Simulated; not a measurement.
## Lattice constant a of NbAl₃ (I4/mmm, No. 139; structure not from a measured cell) at several levels of theory

No measured value is used here.

```csv
level (code),value (Å)
LDA,3.793
PBE,___
PBEsol,3.824
r²SCAN,3.834
```

**Question.** What belongs in the gaps?

**Answer.** 
- PBE, value (Å): 3.852

LDA, PBE, PBEsol, r²SCAN: the relaxation could not lower the start's symmetry, so the cell can be a saddle point above a distorted one. The program's density-functional and Hartree–Fock values are scalar-relativistic unless marked +SOC, with PAW data made under PBE.
